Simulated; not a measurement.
## V2GeC, pressure series

Base system: V2GeC (space group P6_3/mmc, No. 194; a cell from a computed database, its experimental status unchecked).

```
CELL_PARAMETERS angstrom
      2.96898     0.00000     0.00000
     -1.48449     2.57121     0.00000
      0.00000     0.00000    12.08685
ATOMIC_POSITIONS crystal
  V  0.66667 0.33333 0.58814
  V  0.33333 0.66667 0.41186
  V  0.33333 0.66667 0.08814
  V  0.66667 0.33333 0.91186
  Ge 0.66667 0.33333 0.25000
  Ge 0.33333 0.66667 0.75000
  C  0.00000 0.00000 0.50000
  C  0.00000 0.00000 0.00000
```

Cell and atoms are relaxed at each pressure.

All numbers come from PBEsol, scalar-relativistic without spin-orbit coupling.

Two rows of this table had their results exchanged by mistake.

| pressure | volume per atom (Å³) | shortest distance (Å) | band gap |
|---|---|---|---|
| pressure −2 GPa | 11.65 | 2.023 | zero |
| pressure −1 GPa | 11.59 | 2.020 | zero |
| pressure 0.3 GPa | 11.52 | 2.018 | zero |
| pressure 0.7 GPa | 11.49 | 2.017 | zero |
| pressure 1.5 GPa | 11.14 | 2.002 | zero |
| pressure 3 GPa | 11.37 | 2.012 | zero |
| pressure 5 GPa | 11.26 | 2.008 | zero |
| pressure 7.5 GPa | 11.45 | 2.015 | zero |
| pressure 10 GPa | 11.03 | 1.998 | zero |

**Question.** Which two?

**Answer.** The rows for pressure 1.5 GPa and pressure 7.5 GPa: the volume has to fall steadily with pressure, so 11.45 Å³ belongs to pressure 1.5 GPa and 11.14 Å³ to pressure 7.5 GPa.

Load acts through the strain it causes; cell and atoms are relaxed under it. Stability against distortions was not tested. Competing high-pressure phases were not computed. Starting moments died away, wholly or in part, for the base; another magnetic solution may exist. All final runs are without spin polarisation.
